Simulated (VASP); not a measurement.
## GaAs: band gap against strain

GaAs (zinc blende, F-43m, 22.629 Å³/atom and stress up to 0.19 GPa in the relaxed cell, cube axes along x, y and z) under an engineering shear γ in the xy plane. PBEsol in VASP (plane waves, PAW), 480 eV, 10×10×10 Γ-centred mesh, Gaussian smearing 0.05 eV; ions are relaxed, or left where forces stay under 0.02 eV/Å, within the symmetry of each cell. Gaps are the smallest on the run's k-mesh, which can miss an edge that lies off it, without spin-orbit coupling; in all rows the valence edge lies at Γ and the conduction edge at Γ.

Here s stands for strain and Eg for gap.

| strain (%) | gap (eV) |
|---|---|
| 0.00 | 0.443 |
| 0.50 | 0.424 |
| 1.00 | 0.402 |
| 1.50 | 0.380 |
| 3.00 | ? |

Task: Using a straight line, estimate the missing Eg at s = 3.00 from the other rows, showing the fit.

Result: Means: s 0.75000, Eg 0.4123. About the means, the sum of products is -0.052750 and the sum of squares of s is 1.2500; the slope is their ratio. Least squares gives Eg = 0.4439 - 0.04220·s. Residuals (row less fit): -0.0009, 0.0012, 0.0003, -0.0006; standard error 0.0012 (degrees of freedom: 2). Over these rows the gap moves by -4.2 ± 0.1 eV per unit strain. At the withheld row, Eg = 0.4439 - 0.04220 × 3.0 = 0.3173 eV. The calculation gives 0.309 eV, 0.0083 eV below the prediction (6.2 % of the range of Eg in the table). The row lies outside the fitted rows, so this is an extrapolation. From the scatter of the fitted rows alone, a prediction at this place has a standard error of 0.0027 eV, so the miss is 3.1 times that.

A polynomial of degree 2 through the 6 other runs of the series gives 0.309 there, so most of the miss is curvature that the fit leaves out. Spin-orbit coupling is left out, which can shift this property for GaAs. Rows are the converged runs of the series near zero and its far end, less any whose ions stayed unrelaxed beside relaxed ones; series whose fitted rows scatter by over a few per cent of the range, as at a crossing or softening among them, aren't shown in this form. Most that stay on the fit to the last digits aren't either.
